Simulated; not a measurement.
The reference is LiNbO$_{3}$ in its paraelectric high-temperature structure, held by symmetry, not the ferroelectric R3c ground state (space group R-3c, No. 167; a = 5.182 Å, c = 13.648 Å (hexagonal axes)).

The values are results of DFT with PBEsol, PAW potentials and a 420 eV plane-wave cutoff, no spin-orbit coupling, not measurements.

For the base:

- Band gap = 2.55 eV
- Density = 4.64 g/cm³

One thing is altered: a negative pressure, −1 GPa.

Q: What does the calculation give for the band gap after the change?

A: The band gap falls by 0.02 eV, from 2.55 eV to 2.53 eV.

Q: What happens to the density?

A: The density falls by 0.03 g/cm³ to 4.61 g/cm³.

Load acts through the strain it causes; cell and atoms are relaxed under it. Stability against distortions was not tested.
